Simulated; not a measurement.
An input (plane-wave PAW DFT at the PBEsol level (420 eV), without spin-orbit coupling):

Input:
```yaml
crystal:
  lattice:
    - [3.1806206517, 0, 0]
    - [0, 4.4980768624, 0]
    - [0, 0, 24.5418619551]
  atoms:
    - { symbol: N, position: [0.75, 0.5, 0.3056002847] }
    - { symbol: Ga, position: [0.25, 0.25, 0.3056002847] }
    - { symbol: N, position: [1.25, 1, 0.3704001898] }
    - { symbol: Ga, position: [0.75, 0.75, 0.3704001898] }
    - { symbol: N, position: [1.75, 1.5, 0.4352000949] }
    - { symbol: Ga, position: [1.25, 1.25, 0.4352000949] }
    - { symbol: N, position: [2.25, 2, 0.5] }
    - { symbol: Ga, position: [1.75, 1.75, 0.5] }
    - { symbol: N, position: [2.75, 2.5, 0.5647999051] }
    - { symbol: Ga, position: [2.25, 2.25, 0.5647999051] }
    - { symbol: N, position: [3.25, 3, 0.6295998102] }
    - { symbol: Ga, position: [2.75, 2.75, 0.6295998102] }
    - { symbol: N, position: [3.75, 3.5, 0.6943997153] }
    - { symbol: Ga, position: [3.25, 3.25, 0.6943997153] }
basis: { ecutwfc: 420, ecutrho_ratio: 4, xc_grid: 2, fft_grid_basis: typed }
kpoints: { mp_grid: { grid: [10, 7, 1] } }
hamiltonian:
  xc: pbesol
  dispersion: none
  pseudopotentials: { kind: paw }
scf: { occupations: { method: fermi_dirac, width: 0.05 }, convergence: { dr2_threshold: 0.0000000014 } }
relax: { f_tol: 0.01, max_steps: 50 }
output: { forces: true, stress: true }
checkpoint: { write: state.ck, write_every: 1000 }
```

Problem. Which symmetry and how many k-points will the program report, and about how many plane waves at Γ?

Solution. Space group Pmm2 (ITA 25) with 4 operations, k-points 24 of 70, and 6847 plane waves at Γ.

No phonon test of stability was made. The cell was made from GaN in the zinc blende structure (space group F-43m, No. 216) by this change: a free-standing slab of 7 layers (14 atoms, 2 a layer) is cut normal to [110], with 15 Å of vacuum and the in-plane cell held at bulk. This is not the structure that GaN has at room temperature and ambient pressure.
